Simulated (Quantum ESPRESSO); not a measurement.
How far to go with the k-point mesh: InP (R3m, 2 atoms in the cell)

```
CELL_PARAMETERS angstrom
      2.06913    -1.19461     3.37888
      0.00000     2.38923     3.37888
     -2.06913    -1.19461     3.37888
ATOMIC_POSITIONS crystal
  In 0.00493 0.00493 0.00493
  P  0.25000 0.25000 0.25000
```

Method of the run: LDA (PW92), PseudoDojo standard norm-conserving (LDA) pseudopotentials (plane waves; Quantum ESPRESSO).

Base settings: ecutwfc = 70 Ry; occupations = smearing; smearing = fd; degauss = 0.00147 Ry; potentials = {In: In.upf, P: P.upf}; K_POINTS = automatic 7 7 7 0 0 0; conv_thr = 1e-11 Ry.

The second cell is the first with its lattice scaled by 0.98.

Only quantities that move along the ladder and can be compared are tabulated.

The count of work is k-points × plane waves × bands × iterations; it is no time. Core times come from one kind of shared machine, to one figure; runs under 30 s give none.

The starting cell has typed, rounded lattice constants, without a prior relaxation at this level. Its lattice was rescaled by up to half a per cent. One atom was moved a little off its site on purpose.

Steps (K_POINTS): automatic 2 2 2 0 0 0; automatic 3 3 3 0 0 0; automatic 4 4 4 0 0 0; automatic 6 6 6 0 0 0; automatic 7 7 7 0 0 0; automatic 9 9 9 0 0 0; automatic 11 11 11 0 0 0; automatic 14 14 14 0 0 0; automatic 15 15 15 0 0 0; automatic 19 19 19 0 0 0.

**Question.** What is the coarsest K_POINTS that holds the pressure within 0.1 GPa of the last step, with all finer ones?

**Answer.** automatic 6 6 6 0 0 0, at 0.048 of the last step's count of work and about 0.07 of the last step's time; the step before is off by 0.16 GPa.

**Question.** What is the coarsest K_POINTS that holds the free energy within 0.5 meV/atom of the last step, with all finer ones?

**Answer.** automatic 11 11 11 0 0 0, at 0.22 of the last step's count of work and about 0.3 of the last step's time; the step before is off by 0.66 meV/atom.

**Question.** What is the coarsest K_POINTS that holds the forces within 0.02 eV/Å of the last step, with all finer ones?

**Answer.** automatic 3 3 3 0 0 0, at 0.0081 of the last step's count of work; the step before is off by 0.032 eV/Å.

```csv
K_POINTS,free energy less the last step's (meV/atom),energy of the compressed cell less the first (meV/atom),pressure (GPa),largest difference of a force vector from the last step's (eV/Å),gap on the mesh (eV),count of work / last,core time / last (rough)
automatic 2 2 2 0 0 0,967.99,50.72,2.96,0.032,0.296,0.0060,–
automatic 3 3 3 0 0 0,217.38,19.64,-0.17,0.014,0.401,0.0081,–
automatic 4 4 4 0 0 0,62.03,13.16,-0.81,0.006,0.435,0.019,–
automatic 6 6 6 0 0 0,7.66,11.17,-0.99,0.001,0.452,0.048,0.07
automatic 7 7 7 0 0 0,3.14,11.14,-0.99,0.001,0.455,0.066,0.07
automatic 9 9 9 0 0 0,0.66,11.20,-0.98,0.000,0.456,0.13,0.2
automatic 11 11 11 0 0 0,0.18,11.25,-0.98,0.000,0.456,0.22,0.3
automatic 14 14 14 0 0 0,0.03,11.28,-0.97,0.000,0.457,0.43,0.8
automatic 15 15 15 0 0 0,0.02,11.29,-0.97,0.000,0.457,0.51,0.8
automatic 19 19 19 0 0 0,0.00,11.29,-0.97,0.000,0.457,1.0,1
```

The energy difference between the two cells stays within 1 meV/atom of the last step's from automatic 6 6 6 0 0 0 on, the total only from automatic 9 9 9 0 0 0 on: much of the error is common to both cells and cancels.
